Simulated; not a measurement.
# Thickness series in hypothetical diamond Zn

Base system: Zn in the diamond structure (space group Fd-3m, No. 227; a = 5.8268 Å; a hypothetical phase, not in the database extracts checked). Axes: x, y, z lie along the cube axes.

Free-standing slabs (2 atom(s) a layer) normal to [110] with 15 Å of vacuum; in-plane cell held at bulk.

All numbers come from PBE, no SOC.

Notes on the quantities. excess energy per area of both faces: slab less bulk energy over the cell's area: twice a surface energy; uncertain by up to 0.09 J/m²; layer's space group: with vacuum.

| change | excess energy per area of both faces | band gap | shortest interatomic distance | layer's space group |
|---|---|---|---|---|
| base | – | zero | 2.523 Å | – |
| 1 layer | – | [?] | [?] | Pmma (No. 51) |
| 2 layers | 0.72 J/m² | zero | 2.500 Å | Pmna (No. 53) |
| 3 layers | 0.67 J/m² | zero | 2.466 Å | Pmma (No. 51) |
| 4 layers | 0.72 J/m² | zero | 2.425 Å | Pmna (No. 53) |
| 5 layers | 0.7 J/m² | zero | 2.492 Å | Pmma (No. 51) |
| 6 layers | 0.7 J/m² | zero | 2.477 Å | Pmna (No. 53) |
| 7 layers | 0.7 J/m² | zero | 2.476 Å | Pmma (No. 51) |

**Question.** Estimate the withheld entries. A single layer need not follow the trend of the thicker slabs.

**Answer.** 
- 1 layer, band gap: 0.97 eV
- 1 layer, shortest interatomic distance: 3.010 Å

The single layer breaks the trend: it has a gap, where all thicker slabs and the bulk have none, and its atoms lie much further apart.

Slab and bulk use different k-meshes, which limits the precision of the excess energy. Gaps are read on the SCF mesh and a high-symmetry path. Whether these cells are dynamically stable was not tested.
